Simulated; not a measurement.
Step 4 of a relaxation of a melt-quenched model of amorphous IGZO (In18Ga18Zn18O72). It is a model cell: composition and starting density were chosen by hand, and all elements were melted together.

```
CELL_PARAMETERS angstrom
     11.68666     0.05631    -0.22932
      0.05631    11.86528     0.02209
     -0.22932     0.02209    11.65685
ATOMIC_POSITIONS crystal
  In 0.30464 0.24597 0.58080
  In 0.19047 0.93007 0.87771
  In 0.63755 0.29864 0.14763
  In 0.28140 0.05467 0.36477
  In 0.96214 0.97353 0.29274
  In 0.43613 0.55005 0.17405
  In 0.52617 0.68017 0.60595
  In 0.08458 0.98202 0.57075
  In 0.91419 0.09264 0.77926
  In 0.48900 0.25602 0.86771
  In 0.50820 0.88301 0.81554
  In 0.67601 0.96110 0.18359
  In 0.15497 0.14861 0.08740
  In 0.20722 0.74111 0.69409
  In 0.76312 0.43966 0.56024
  In 0.37280 0.29542 0.25736
  In 0.78195 0.32939 0.84644
  In 0.19261 0.78625 0.14518
  Ga 0.41314 0.09082 0.05499
  Ga 0.91552 0.83326 0.77416
  Ga 0.55571 0.94708 0.47682
  Ga 0.02720 0.36773 0.00487
  Ga 0.48173 0.81998 0.08680
  Ga 0.67766 0.74074 0.35667
  Ga 0.68248 0.06945 0.93436
  Ga 0.94454 0.66668 0.29399
  Ga 0.82961 0.22276 0.38402
  Ga 0.86980 0.73922 0.54172
  Ga 0.93813 0.93474 0.02959
  Ga 0.98505 0.27655 0.60053
  Ga 0.17604 0.78545 0.39479
  Ga 0.17785 0.21353 0.80130
  Ga 0.14785 0.59209 0.94236
  Ga 0.58788 0.49590 0.93154
  Ga 0.82561 0.00716 0.53373
  Ga 0.40592 0.75647 0.34345
  Zn 0.13473 0.49233 0.20712
  Zn 0.85211 0.44034 0.27575
  Zn 0.10699 0.30413 0.34528
  Zn 0.50155 0.40547 0.63337
  Zn 0.72738 0.77667 0.96271
  Zn 0.73811 0.63054 0.78040
  Zn 0.69918 0.61800 0.13317
  Zn 0.57248 0.19904 0.44480
  Zn 0.86863 0.17698 0.09853
  Zn 0.30033 0.37602 0.99467
  Zn 0.35879 0.98564 0.62965
  Zn 0.27262 0.49568 0.71555
  Zn 0.30449 0.50192 0.43407
  Zn 0.37792 0.65468 0.88085
  Zn 0.06122 0.52318 0.50906
  Zn 0.60216 0.11977 0.66939
  Zn 0.98128 0.52249 0.74171
  Zn 0.59158 0.49620 0.37146
  O  0.79116 0.69548 0.25854
  O  0.51316 0.42165 0.80221
  O  0.33197 0.22710 0.77098
  O  0.51208 0.08771 0.91909
  O  0.31293 0.89001 0.75393
  O  0.82883 0.06733 0.36763
  O  0.13648 0.28199 0.65776
  O  0.05868 0.78208 0.27652
  O  0.46671 0.81176 0.49063
  O  0.96935 0.65496 0.45398
  O  0.73044 0.27220 0.49571
  O  0.45165 0.05843 0.42913
  O  0.58468 0.51923 0.55368
  O  0.69885 0.12092 0.09347
  O  0.97243 0.28031 0.43274
  O  0.49276 0.97176 0.13532
  O  0.75567 0.49561 0.39219
  O  0.69311 0.17113 0.80532
  O  0.42685 0.26059 0.04505
  O  0.96356 0.53467 0.21462
  O  0.85230 0.90914 0.16217
  O  0.10617 0.01053 0.38681
  O  0.54393 0.24025 0.28297
  O  0.71204 0.60054 0.95554
  O  0.26153 0.24347 0.39314
  O  0.06537 0.87056 0.73409
  O  0.15526 0.28083 0.94867
  O  0.24375 0.07529 0.56150
  O  0.88578 0.30619 0.99576
  O  0.09976 0.89743 0.03489
  O  0.30566 0.13313 0.19630
  O  0.60318 0.72767 0.76063
  O  0.63547 0.89340 0.34249
  O  0.76869 0.47379 0.74146
  O  0.14613 0.46576 0.38028
  O  0.64537 0.34839 0.97123
  O  0.00206 0.08043 0.14172
  O  0.08431 0.32237 0.15818
  O  0.33440 0.42452 0.58303
  O  0.12492 0.57886 0.66501
  O  0.37749 0.73031 0.17052
  O  0.29685 0.43148 0.15291
  O  0.80701 0.28650 0.23401
  O  0.41673 0.80817 0.94373
  O  0.82924 0.95100 0.70369
  O  0.15695 0.62039 0.09870
  O  0.95113 0.10472 0.59000
  O  0.67150 0.04861 0.53044
  O  0.43196 0.45496 0.33855
  O  0.19851 0.72417 0.87931
  O  0.91571 0.26527 0.74743
  O  0.28385 0.66456 0.39026
  O  0.49988 0.24155 0.59358
  O  0.46760 0.56844 0.99838
  O  0.37014 0.64716 0.70471
  O  0.26536 0.49644 0.88386
  O  0.54056 0.66328 0.32138
  O  0.01871 0.50084 0.91101
  O  0.63532 0.78154 0.11081
  O  0.88303 0.69219 0.70183
  O  0.91678 0.88361 0.49045
  O  0.61530 0.48144 0.17869
  O  0.51829 0.97412 0.66255
  O  0.71388 0.72795 0.51260
  O  0.89067 0.81107 0.92982
  O  0.86194 0.05533 0.94688
  O  0.28165 0.87256 0.30452
  O  0.18010 0.83226 0.54095
  O  0.27145 0.05445 0.98484
  O  0.94621 0.43927 0.59759
  O  0.09638 0.08131 0.81583
  O  0.65876 0.91749 0.91329
```

Method: PBE, scalar-relativistic without spin-orbit coupling (plane waves to 420 eV, PAW). Sampling: the zone centre alone; Fermi-Dirac width 0.02 eV; no spin polarisation.

Task: List the forces that the calculation returns.

Result: 
```json
[
 {"atom": "In1", "Fx": "-0.01", "Fy": "0.07", "Fz": "0.04"},
 {"atom": "In2", "Fx": "0.01", "Fy": "-0.12", "Fz": "0.06"},
 {"atom": "In3", "Fx": "-0.01", "Fy": "0.02", "Fz": "0.01"},
 {"atom": "In4", "Fx": "-0.05", "Fy": "-0.11", "Fz": "-0.01"},
 {"atom": "In5", "Fx": "0.05", "Fy": "-0.03", "Fz": "0.05"},
 {"atom": "In6", "Fx": "-0.05", "Fy": "0.01", "Fz": "0.06"},
 {"atom": "In7", "Fx": "-0.04", "Fy": "0.04", "Fz": "-0.02"},
 {"atom": "In8", "Fx": "0.05", "Fy": "-0.12", "Fz": "0.01"},
 {"atom": "In9", "Fx": "0.12", "Fy": "-0.02", "Fz": "-0.01"},
 {"atom": "In10", "Fx": "-0.06", "Fy": "0.14", "Fz": "-0.03"},
 {"atom": "In11", "Fx": "0.09", "Fy": "0.00", "Fz": "0.04"},
 {"atom": "In12", "Fx": "0.03", "Fy": "-0.01", "Fz": "0.02"},
 {"atom": "In13", "Fx": "0.04", "Fy": "0.01", "Fz": "0.00"},
 {"atom": "In14", "Fx": "-0.04", "Fy": "-0.02", "Fz": "-0.07"},
 {"atom": "In15", "Fx": "-0.01", "Fy": "0.03", "Fz": "-0.03"},
 {"atom": "In16", "Fx": "0.04", "Fy": "0.10", "Fz": "-0.07"},
 {"atom": "In17", "Fx": "-0.03", "Fy": "-0.04", "Fz": "0.10"},
 {"atom": "In18", "Fx": "0.08", "Fy": "-0.05", "Fz": "-0.30"},
 {"atom": "Ga19", "Fx": "-0.02", "Fy": "-0.03", "Fz": "-0.04"},
 {"atom": "Ga20", "Fx": "0.06", "Fy": "-0.04", "Fz": "0.02"},
 {"atom": "Ga21", "Fx": "-0.06", "Fy": "-0.01", "Fz": "-0.06"},
 {"atom": "Ga22", "Fx": "0.07", "Fy": "0.03", "Fz": "0.05"},
 {"atom": "Ga23", "Fx": "-0.09", "Fy": "0.01", "Fz": "-0.13"},
 {"atom": "Ga24", "Fx": "0.02", "Fy": "-0.02", "Fz": "0.00"},
 {"atom": "Ga25", "Fx": "0.03", "Fy": "-0.15", "Fz": "0.06"},
 {"atom": "Ga26", "Fx": "-0.02", "Fy": "0.00", "Fz": "0.05"},
 {"atom": "Ga27", "Fx": "-0.05", "Fy": "0.01", "Fz": "-0.06"},
 {"atom": "Ga28", "Fx": "0.04", "Fy": "-0.09", "Fz": "0.03"},
 {"atom": "Ga29", "Fx": "0.05", "Fy": "-0.06", "Fz": "0.08"},
 {"atom": "Ga30", "Fx": "0.05", "Fy": "0.01", "Fz": "-0.04"},
 {"atom": "Ga31", "Fx": "0.03", "Fy": "-0.01", "Fz": "0.22"},
 {"atom": "Ga32", "Fx": "-0.09", "Fy": "0.00", "Fz": "0.06"},
 {"atom": "Ga33", "Fx": "0.03", "Fy": "-0.07", "Fz": "-0.01"},
 {"atom": "Ga34", "Fx": "-0.12", "Fy": "0.02", "Fz": "0.06"},
 {"atom": "Ga35", "Fx": "-0.12", "Fy": "0.07", "Fz": "0.04"},
 {"atom": "Ga36", "Fx": "-0.07", "Fy": "-0.09", "Fz": "0.10"},
 {"atom": "Zn37", "Fx": "0.00", "Fy": "0.01", "Fz": "-0.02"},
 {"atom": "Zn38", "Fx": "0.01", "Fy": "-0.03", "Fz": "-0.08"},
 {"atom": "Zn39", "Fx": "0.01", "Fy": "0.09", "Fz": "0.01"},
 {"atom": "Zn40", "Fx": "-0.07", "Fy": "0.01", "Fz": "0.06"},
 {"atom": "Zn41", "Fx": "0.05", "Fy": "0.06", "Fz": "0.10"},
 {"atom": "Zn42", "Fx": "-0.04", "Fy": "0.06", "Fz": "-0.05"},
 {"atom": "Zn43", "Fx": "0.02", "Fy": "0.04", "Fz": "0.08"},
 {"atom": "Zn44", "Fx": "0.02", "Fy": "-0.03", "Fz": "-0.06"},
 {"atom": "Zn45", "Fx": "-0.03", "Fy": "0.01", "Fz": "0.06"},
 {"atom": "Zn46", "Fx": "0.07", "Fy": "0.03", "Fz": "0.00"},
 {"atom": "Zn47", "Fx": "-0.18", "Fy": "0.02", "Fz": "0.01"},
 {"atom": "Zn48", "Fx": "-0.05", "Fy": "0.07", "Fz": "0.03"},
 {"atom": "Zn49", "Fx": "-0.03", "Fy": "0.09", "Fz": "0.00"},
 {"atom": "Zn50", "Fx": "-0.11", "Fy": "0.05", "Fz": "-0.06"},
 {"atom": "Zn51", "Fx": "0.05", "Fy": "0.08", "Fz": "0.02"},
 {"atom": "Zn52", "Fx": "0.09", "Fy": "-0.09", "Fz": "-0.09"},
 {"atom": "Zn53", "Fx": "0.01", "Fy": "0.05", "Fz": "0.01"},
 {"atom": "Zn54", "Fx": "-0.10", "Fy": "0.01", "Fz": "-0.05"},
 {"atom": "O55", "Fx": "-0.03", "Fy": "-0.01", "Fz": "-0.01"},
 {"atom": "O56", "Fx": "0.05", "Fy": "-0.06", "Fz": "-0.03"},
 {"atom": "O57", "Fx": "0.01", "Fy": "-0.02", "Fz": "0.02"},
 {"atom": "O58", "Fx": "-0.05", "Fy": "-0.01", "Fz": "0.05"},
 {"atom": "O59", "Fx": "0.02", "Fy": "0.10", "Fz": "-0.06"},
 {"atom": "O60", "Fx": "0.04", "Fy": "0.05", "Fz": "0.03"},
 {"atom": "O61", "Fx": "0.04", "Fy": "-0.02", "Fz": "0.02"},
 {"atom": "O62", "Fx": "-0.05", "Fy": "0.00", "Fz": "0.02"},
 {"atom": "O63", "Fx": "0.03", "Fy": "0.03", "Fz": "-0.01"},
 {"atom": "O64", "Fx": "-0.05", "Fy": "0.04", "Fz": "-0.04"},
 {"atom": "O65", "Fx": "0.00", "Fy": "-0.02", "Fz": "-0.02"},
 {"atom": "O66", "Fx": "0.13", "Fy": "0.03", "Fz": "0.03"},
 {"atom": "O67", "Fx": "0.06", "Fy": "-0.10", "Fz": "0.03"},
 {"atom": "O68", "Fx": "0.05", "Fy": "0.04", "Fz": "-0.07"},
 {"atom": "O69", "Fx": "0.00", "Fy": "-0.05", "Fz": "0.00"},
 {"atom": "O70", "Fx": "-0.02", "Fy": "-0.03", "Fz": "0.00"},
 {"atom": "O71", "Fx": "0.04", "Fy": "0.02", "Fz": "0.00"},
 {"atom": "O72", "Fx": "-0.09", "Fy": "0.08", "Fz": "-0.01"},
 {"atom": "O73", "Fx": "-0.01", "Fy": "-0.03", "Fz": "-0.05"},
 {"atom": "O74", "Fx": "0.00", "Fy": "-0.04", "Fz": "0.01"},
 {"atom": "O75", "Fx": "-0.02", "Fy": "0.04", "Fz": "-0.09"},
 {"atom": "O76", "Fx": "-0.02", "Fy": "-0.01", "Fz": "-0.02"},
 {"atom": "O77", "Fx": "-0.01", "Fy": "-0.03", "Fz": "0.04"},
 {"atom": "O78", "Fx": "-0.01", "Fy": "-0.02", "Fz": "-0.09"},
 {"atom": "O79", "Fx": "0.02", "Fy": "0.01", "Fz": "-0.02"},
 {"atom": "O80", "Fx": "-0.09", "Fy": "0.02", "Fz": "0.05"},
 {"atom": "O81", "Fx": "-0.09", "Fy": "-0.03", "Fz": "-0.04"},
 {"atom": "O82", "Fx": "0.05", "Fy": "-0.08", "Fz": "0.02"},
 {"atom": "O83", "Fx": "0.02", "Fy": "0.04", "Fz": "-0.09"},
 {"atom": "O84", "Fx": "-0.06", "Fy": "0.02", "Fz": "-0.03"},
 {"atom": "O85", "Fx": "-0.01", "Fy": "0.01", "Fz": "-0.03"},
 {"atom": "O86", "Fx": "0.04", "Fy": "0.01", "Fz": "0.01"},
 {"atom": "O87", "Fx": "-0.02", "Fy": "-0.01", "Fz": "0.15"},
 {"atom": "O88", "Fx": "-0.04", "Fy": "0.03", "Fz": "0.12"},
 {"atom": "O89", "Fx": "-0.02", "Fy": "-0.04", "Fz": "0.01"},
 {"atom": "O90", "Fx": "0.03", "Fy": "0.02", "Fz": "-0.04"},
 {"atom": "O91", "Fx": "-0.02", "Fy": "0.05", "Fz": "-0.03"},
 {"atom": "O92", "Fx": "0.00", "Fy": "-0.03", "Fz": "0.01"},
 {"atom": "O93", "Fx": "0.05", "Fy": "0.01", "Fz": "0.00"},
 {"atom": "O94", "Fx": "0.05", "Fy": "-0.01", "Fz": "-0.04"},
 {"atom": "O95", "Fx": "0.11", "Fy": "0.01", "Fz": "0.03"},
 {"atom": "O96", "Fx": "0.02", "Fy": "-0.01", "Fz": "0.05"},
 {"atom": "O97", "Fx": "0.07", "Fy": "-0.05", "Fz": "0.04"},
 {"atom": "O98", "Fx": "0.02", "Fy": "-0.02", "Fz": "0.05"},
 {"atom": "O99", "Fx": "0.02", "Fy": "-0.01", "Fz": "-0.02"},
 {"atom": "O100", "Fx": "0.04", "Fy": "0.03", "Fz": "0.00"},
 {"atom": "O101", "Fx": "-0.01", "Fy": "0.04", "Fz": "0.00"},
 {"atom": "O102", "Fx": "0.05", "Fy": "0.01", "Fz": "0.00"},
 {"atom": "O103", "Fx": "0.03", "Fy": "0.01", "Fz": "0.02"},
 {"atom": "O104", "Fx": "0.05", "Fy": "-0.01", "Fz": "0.01"},
 {"atom": "O105", "Fx": "-0.10", "Fy": "0.00", "Fz": "0.05"},
 {"atom": "O106", "Fx": "0.02", "Fy": "-0.06", "Fz": "0.03"},
 {"atom": "O107", "Fx": "0.02", "Fy": "0.02", "Fz": "0.06"},
 {"atom": "O108", "Fx": "0.10", "Fy": "-0.04", "Fz": "-0.09"},
 {"atom": "O109", "Fx": "0.05", "Fy": "-0.03", "Fz": "-0.01"},
 {"atom": "O110", "Fx": "-0.05", "Fy": "-0.03", "Fz": "0.02"},
 {"atom": "O111", "Fx": "-0.03", "Fy": "0.04", "Fz": "0.03"},
 {"atom": "O112", "Fx": "0.02", "Fy": "-0.02", "Fz": "0.01"},
 {"atom": "O113", "Fx": "0.03", "Fy": "-0.02", "Fz": "-0.08"},
 {"atom": "O114", "Fx": "-0.04", "Fy": "0.09", "Fz": "-0.05"},
 {"atom": "O115", "Fx": "-0.01", "Fy": "-0.02", "Fz": "0.00"},
 {"atom": "O116", "Fx": "0.01", "Fy": "0.01", "Fz": "-0.03"},
 {"atom": "O117", "Fx": "0.03", "Fy": "-0.02", "Fz": "0.03"},
 {"atom": "O118", "Fx": "-0.06", "Fy": "0.02", "Fz": "0.04"},
 {"atom": "O119", "Fx": "-0.03", "Fy": "-0.01", "Fz": "-0.03"},
 {"atom": "O120", "Fx": "-0.05", "Fy": "0.06", "Fz": "-0.01"},
 {"atom": "O121", "Fx": "0.01", "Fy": "0.04", "Fz": "0.06"},
 {"atom": "O122", "Fx": "0.02", "Fy": "-0.04", "Fz": "-0.05"},
 {"atom": "O123", "Fx": "-0.03", "Fy": "0.08", "Fz": "0.01"},
 {"atom": "O124", "Fx": "0.04", "Fy": "-0.13", "Fz": "-0.13"},
 {"atom": "O125", "Fx": "0.00", "Fy": "0.06", "Fz": "-0.02"},
 {"atom": "O126", "Fx": "-0.03", "Fy": "0.02", "Fz": "-0.02"}
]
```
(forces in eV/Å)
